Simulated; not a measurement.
B2H6 adsorbed on different surfaces

These are PBE-D3(BJ) (plane waves to 420 eV, PAW) values and carry that method's errors. Energies are static, against the free molecule and the relaxed surface, one molecule a surface cell, each from one prepared geometry; negative means bound. Cells are small and meshes coarse, so shifts of a tenth of an eV are possible. Spin was allowed only where an open shell was expected (on metallic slabs mostly not); no spin-orbit coupling or Hubbard U.

```
surface                                            adsorption energy (eV)  of which D3 dispersion (eV)
-------------------------------------------------  ----------------------  ---------------------------
beta-cristobalite SiO2(100) with geminal silanols                   -0.31                        -0.19
MgO(100)                                                            -0.41                        -0.38
cubic HfO2(111) with two OH and two H                               -0.42                        -0.38
beta-cristobalite SiO2(111) with single silanols                    -0.35                        -0.25
rutile SnO2(110)                                                    -0.73                        -0.43
alpha-Al2O3(0001), fully hydroxylated                               -0.45                        -0.34
```

Problem. How strongly does each surface hold the molecule without the dispersion term, and by what factor does the residence time at 473 K on the strongest binder exceed that on the weakest, for equal prefactors?

Solution. Without dispersion (total less D3 part): rutile SnO2(110) -0.30 eV; alpha-Al2O3(0001), fully hydroxylated -0.11 eV; cubic HfO2(111) with two OH and two H -0.04 eV; MgO(100) -0.03 eV; beta-cristobalite SiO2(111) with single silanols -0.10 eV; beta-cristobalite SiO2(100) with geminal silanols -0.12 eV. Residence times go as exp(-E_ads / kT) with kT = 0.0408 eV, so the ratio is exp((0.73 - 0.31) / 0.0408) = about 10^4.5, for rutile SnO2(110) over beta-cristobalite SiO2(100) with geminal silanols.

The cubic phase is not the stable one at low temperature (that is monoclinic); the slab is cut from it, its cell and bottom layer are held, and the free layers may rumple. The cristobalite slab is an idealised model of a hydroxylated silica surface, not a relaxed bulk phase.
